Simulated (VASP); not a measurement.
**SiC: band gap against strain**

SiC (zinc blende, F-43m, 10.159 Å³/atom and stress up to 0.16 GPa in the relaxed cell, cube axes along x, y and z) under a strain ε along a cube axis (axis z), the other axes held. LDA in VASP (plane waves, PAW), 600 eV, 12×12×12 Γ-centred mesh, Gaussian smearing 0.05 eV; ions are relaxed, or left where forces stay under 0.02 eV/Å, within the symmetry of each cell. Gaps are the smallest on the run's k-mesh, which can miss an edge that lies off it, without spin-orbit coupling; in all rows the valence edge lies at Γ and the conduction edge at about 1.5 Å⁻¹ from Γ.

Here s stands for strain and Eg for gap.

```
strain (%)  gap (eV)
----------  --------
-3.00              ?
-1.50           1.12
-1.00           1.17
-0.50           1.23
0.00            1.29
```

Problem. Fit Eg against s with a straight line, and predict the withheld value at s = -3.00.

Solution. Means: s -0.75000, Eg 1.203. About the means, the sum of products is 0.14250 and the sum of squares of s is 1.2500; the slope is their ratio. Least squares gives Eg = 1.288 + 0.1140·s. Residuals (row less fit): 0.003, -0.004, -0.001, 0.002; standard error 0.004 (degrees of freedom: 2). Over these rows the gap moves by 11.4 ± 0.3 eV per unit strain. At the withheld row, Eg = 1.288 + 0.1140 × (-3.0) = 0.946 eV. The calculation gives 0.94 eV, 0.006 eV below the prediction (1.7 % of the range of Eg in the table). The row lies outside the fitted rows, so this is an extrapolation. The scatter of the fitted rows lies at the last printed digit.

Rows are the converged runs of the series near zero and its far end; series whose fitted rows scatter by over a few per cent of the range, as at a crossing or softening among them, aren't shown in this form, nor equations of state whose B0' disagrees with the runs' pressures. Most that stay on the fit to the last digits aren't either.
